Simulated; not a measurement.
The program is run on Al2CdS4 (I-4, 7 atoms in the cell), and the run fails. The aim is a self-consistent single point with DFT, PBEsol, plane waves, default PAW files made with PBE.

Input as run:

Input:
```yaml
# Al2CdS4
crystal:
  lattice:
    - [-2.782000, 2.782000, 5.160000]
    - [2.782000, -2.782000, 5.160000]
    - [2.782000, 2.782000, -5.160000]
  atoms:
    - { symbol: S, position: [0.370000, 0.380000, 0.490000] }
    - { symbol: S, position: [0.620000, 0.110000, 0.990000] }
    - { symbol: S, position: [0.890000, 0.880000, 0.510000] }
    - { symbol: S, position: [0.120000, 0.630000, 0.010000] }
    - { symbol: Cd, position: [0.500000, 0.500000, 0.000000] }
    - { symbol: Al, position: [0.750000, 0.250000, 0.500000] }
    - { symbol: Al, position: [0.000000, 0.000000, 0.000000] }
kpoints:
  mp_grid: { grid: [8, 8, 8] }
hamiltonian:
  xc: pbesol
  pseudopotentials: { kind: paw }
magnetization:
  spin_orbit: true
scf:
  occupations: { method: cold, width: 0.0037 Ry }
output:
  forces: true
  eigenvalues: true
  stress: true
```

Output, abridged:

```
Error: inconsistent input (magnetization.spin_orbit, magnetization.noncollinear): true requires noncollinear: true — spin–orbit coupling acts on 2-spinor wavefunctions; set both flags
```

### Question
From the messages shown, name the fault and mend the input.

### Answer
The fault is spin-orbit coupling without the non-collinear switch. Spin-orbit coupling mixes the two spin components, so the orbitals must be spinors. To fix it, switch non-collinear spin on with it, or drop the coupling. The program stopped before any SCF iteration.

An input that runs soundly differs in these lines (not the only fix; some lines may just follow from the change or write a value another way):
```diff
-magnetization:
-  spin_orbit: true
```

With that input, the run converged in 7 iterations: free energy E − TS (on the zero of these files) -12778.9845 eV; top of the valence band (on the code's own zero) 4.47 eV; gap on the k-point mesh 2.49 eV; pressure -2.35 GPa; largest force (vector length) 1.679 eV/Å (DFT, PBEsol, plane waves, default PAW files made with PBE).

On the sound input: the starting cell comes from a database of published, mostly measured structures (it also holds non-ambient and calculated ones), without a prior relaxation at this level. Forces in this geometry exceed 1 eV/Å. The program's pressure includes its estimate of the finite-basis (Pulay) stress.
